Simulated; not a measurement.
Consider a periodic stack without vacuum, NiAl (1 1 1) on wurtzite AlN (0 0 1) (film strained to the substrate, started from cuts of the bulks and a machine-learned relaxation; slabs Al42N42 and Ni24Al20, which can lie off the formulas): substrate slab Al42N42, film Ni24Al20, surface cells [[-3, -1], [-2, -3]] and [[-2, 2], [-2, 0]], film strained by +1.2 and +1.2 %, outermost planes N/Al and Ni/Ni as cut, which need not be the usual terminations and can put a slab off its formula. Its start:

```
CELL_PARAMETERS angstrom
      8.28187     0.00000    -0.01577
      4.14094     7.17231    -0.02121
     -2.07112    -1.50071    24.97208
ATOMIC_POSITIONS crystal
  Al 0.66717 0.66523 0.04932
  Al 0.24136 0.81052 0.05188
  Al 0.53075 0.37706 0.05262
  Al 0.09895 0.52687 0.05061
  Al 0.38317 0.09371 0.05323
  Al 0.96497 0.23577 0.05361
  Al 0.81083 0.95626 0.05110
  Al 0.92358 0.50108 0.15205
  Al 0.49678 0.64230 0.15287
  Al 0.78209 0.21376 0.15345
  Al 0.35249 0.35775 0.15321
  Al 0.63942 0.92740 0.15234
  Al 0.21111 0.06977 0.15258
  Al 0.06717 0.78549 0.15236
  N  0.68138 0.68507 0.12797
  N  0.25583 0.82559 0.12987
  N  0.54050 0.39853 0.12932
  N  0.11220 0.54195 0.12875
  N  0.39816 0.11491 0.13042
  N  0.96817 0.25713 0.13080
  N  0.82521 0.97204 0.12895
  N  0.90736 0.47174 0.03235
  N  0.47331 0.60790 0.02687
  N  0.76707 0.18946 0.02856
  N  0.33507 0.32581 0.02829
  N  0.61823 0.90077 0.03032
  N  0.19461 0.04179 0.03528
  N  0.04446 0.76283 0.03104
  Al 0.70185 0.71288 0.25291
  Al 0.27338 0.85555 0.25278
  Al 0.55898 0.42727 0.25320
  Al 0.12992 0.57027 0.25284
  Al 0.41623 0.14100 0.25278
  Al 0.98787 0.28421 0.25264
  Al 0.84478 0.99816 0.25292
  Al 0.95462 0.54398 0.35235
  Al 0.52606 0.68738 0.35254
  Al 0.81207 0.25868 0.35242
  Al 0.38331 0.40137 0.35244
  Al 0.66878 0.97334 0.35239
  Al 0.24042 0.11588 0.35270
  Al 0.09795 0.83000 0.35236
  N  0.71333 0.73008 0.33001
  N  0.28488 0.87285 0.32994
  N  0.57039 0.44440 0.33015
  N  0.14170 0.58709 0.32991
  N  0.42739 0.15863 0.32992
  N  0.99919 0.30123 0.32980
  N  0.85637 0.01551 0.32998
  N  0.93607 0.51788 0.22920
  N  0.50855 0.65953 0.22969
  N  0.79322 0.23155 0.23009
  N  0.36479 0.37505 0.22993
  N  0.65117 0.94520 0.22939
  N  0.22248 0.08829 0.22967
  N  0.07908 0.80282 0.22942
  Al 0.73079 0.75802 0.45203
  Al 0.30341 0.89867 0.45289
  Al 0.58838 0.47090 0.45284
  Al 0.15866 0.61317 0.45202
  Al 0.44545 0.18617 0.45290
  Al 0.01576 0.32850 0.45304
  Al 0.87551 0.04158 0.45214
  Al 0.97397 0.59023 0.55693
  Al 0.56495 0.72809 0.55575
  Al 0.83750 0.29668 0.55669
  Al 0.40539 0.45467 0.55617
  Al 0.69947 0.02614 0.55624
  Al 0.26859 0.15940 0.55462
  Al 0.13522 0.86427 0.55662
  N  0.74067 0.78130 0.52885
  N  0.31819 0.91256 0.53030
  N  0.59837 0.48771 0.53029
  N  0.16358 0.62880 0.52884
  N  0.45408 0.20610 0.53032
  N  0.02401 0.34402 0.53052
  N  0.89281 0.05250 0.52901
  N  0.96486 0.56086 0.42953
  N  0.53781 0.70392 0.42984
  N  0.82286 0.27546 0.42973
  N  0.39422 0.41883 0.42973
  N  0.67997 0.99135 0.42963
  N  0.25142 0.13294 0.43032
  N  0.11007 0.84586 0.42956
  Ni 0.77103 0.17683 0.64098
  Ni 0.27136 0.17564 0.64933
  Ni 0.77246 0.67574 0.63999
  Ni 0.26868 0.67575 0.63978
  Al 0.94054 0.84988 0.67020
  Al 0.44105 0.84513 0.66958
  Al 0.93924 0.35082 0.66966
  Al 0.44292 0.34765 0.66941
  Ni 0.61248 0.52022 0.70097
  Ni 0.11422 0.52029 0.70042
  Ni 0.60984 0.02201 0.70107
  Ni 0.11123 0.02485 0.70179
  Al 0.78339 0.19475 0.73715
  Al 0.28374 0.19801 0.74210
  Al 0.78393 0.69643 0.73519
  Al 0.28202 0.69838 0.73538
  Ni 0.45648 0.86798 0.76840
  Ni 0.95565 0.86989 0.76982
  Ni 0.45305 0.37465 0.76812
  Ni 0.95126 0.37101 0.76796
  Al 0.62620 0.54299 0.80088
  Al 0.12602 0.54412 0.80094
  Al 0.62599 0.04722 0.80117
  Al 0.12573 0.04508 0.80249
  Ni 0.29892 0.22018 0.84010
  Ni 0.80043 0.21850 0.83755
  Ni 0.29769 0.71577 0.83316
  Ni 0.79557 0.72154 0.83230
  Al 0.46717 0.89153 0.86485
  Al 0.96958 0.89520 0.86740
  Al 0.47326 0.38821 0.86575
  Al 0.96887 0.39714 0.86447
  Ni 0.14783 0.56698 0.89908
  Ni 0.64317 0.56186 0.89900
  Ni 0.13252 0.08249 0.90186
  Ni 0.63717 0.06441 0.89897
  Al 0.31135 0.26314 0.94709
  Al 0.80469 0.21998 0.94872
  Al 0.31477 0.76434 0.93400
  Al 0.81711 0.73249 0.93270
  Ni 0.00180 0.87850 0.96159
  Ni 0.49838 0.92054 0.95798
  Ni 0.96360 0.40624 0.95707
  Ni 0.47015 0.45629 0.95806
```

The start was prepared with a machine-learned potential, and the result is one local minimum, with the in-plane cell held and forces under 0.04 eV/Å; the film can end far from its bulk form.

Method: PBE (plane waves to 420 eV, PAW). No spin–orbit coupling; the runs are not spin-polarised; PBE gaps are too small against experiment. Its k-point mesh 4×4×1, Fermi–Dirac width 0.05 eV.

Question: Predict the relaxed interface.

Answer: The interface area is 59.4 Å², the period is 24.70 Å and the heights between the nearest atoms of the two slabs at the two interfaces is 1.59 and 1.51 Å. The Al–Ni contacts across the interfaces within 1.22 times the sum of covalent radii comes out as 15, mean 2.64 Å and the N–Ni contacts across the interfaces within 1.22 times the sum of covalent radii comes out as 5, mean 2.05 Å. The Al–N contacts across the interfaces within 1.22 times the sum of covalent radii comes out as 3, mean 2.03 Å, the Al–Al contacts across the interfaces within 1.22 times the sum of covalent radii is 3, mean 2.78 Å and the estimate of the barrier comes out as withheld, since the two interfaces are unlike. The slope of the mean potential energy in the substrate is -3.3 MV/cm × e.
